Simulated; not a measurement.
Junctions of SrTiO3 and SrZrO3 (001), cubic perovskite type (SrZrO3 held in this type, which need not be the stable form; untilted and non-polar, as the cell's symmetry holds it, where a distortion can lie lower), 4/4 superlattices on the lattice of SrTiO3 with an added in-plane strain; offsets are SrZrO3 less SrTiO3, HSE06 edges on the PBE line-up. Strains without a usable line-up are left out.

Methods: PBE (plane waves to 420 eV, PAW); HSE06 (plane waves to 420 eV, PAW). Geometries and values that name no level are of the first. Scalar-relativistic, without spin–orbit coupling; the runs are not spin-polarised; PBE gaps are too small against experiment. HSE06 ran on meshes of its own (5×5×5); its edges and gaps are taken over the mesh and over extra points off it, mostly where PBE has its edges.

| lattice | added strain (%) | conduction offset (eV) |
|---|---|---|
| SrTiO3 | -2 | 1.44 |
| SrTiO3 | -1 | 1.42 |
| SrTiO3 | 0 | 1.42 |
| SrTiO3 | 1 | 1.46 |
| SrTiO3 | 2 | 1.48 |
| SrTiO3 | 3 | 1.52 |

### Question
Does y = a + b x describe these rows, with x the second column and y the third?

### Answer
Poorly. Fitted to all rows but the one at x = -1, it gives a = 1.451 and b = 0.0165 and misses them by 0.019 (root mean square), 19 % of their range.
